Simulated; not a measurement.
# Ge, response to strain

Consider Ge in the diamond structure (space group Fd-3m, No. 227; a = 5.7617 Å). Axes: x, y, z lie along the cube axes.

Strains are applied to the cell and any free atomic positions relax.

Level of theory: PBE, PAW, 420 eV (no spin-orbit coupling).

Notes on the quantities. energy relative to the base: free energy F; pressure: mean of the normal stresses, compression positive.

```
change                       energy relative to the base  volume per atom  pressure
---------------------------  ---------------------------  ---------------  --------
base                                          0 meV/atom         23.91 Å³   0.0 GPa
tensor shear ε_xy = +1.43 %                            …         23.90 Å³   0.0 GPa
tensor shear ε_xy = +0.57 %                            …         23.91 Å³   0.0 GPa
tensor shear ε_xy = +0.86 %                            …         23.91 Å³   0.0 GPa
tensor shear ε_xy = +1.71 %                +4.6 meV/atom         23.90 Å³   0.1 GPa
tensor shear ε_xy = +2.00 %                            …         23.90 Å³   0.1 GPa
tensor shear ε_xy = +0.29 %                +0.1 meV/atom         23.91 Å³   0.0 GPa
tensor shear ε_xy = +1.14 %                +2.0 meV/atom         23.91 Å³   0.0 GPa
```

**Question.** Some entries are withheld; estimate them.

**Answer.** 
- tensor shear ε_xy = +1.43 %, energy relative to the base: +3.2 meV/atom
- tensor shear ε_xy = +0.57 %, energy relative to the base: +0.5 meV/atom
- tensor shear ε_xy = +0.86 %, energy relative to the base: +1.2 meV/atom
- tensor shear ε_xy = +2.00 %, energy relative to the base: +6.3 meV/atom

No phonon test of stability was made.
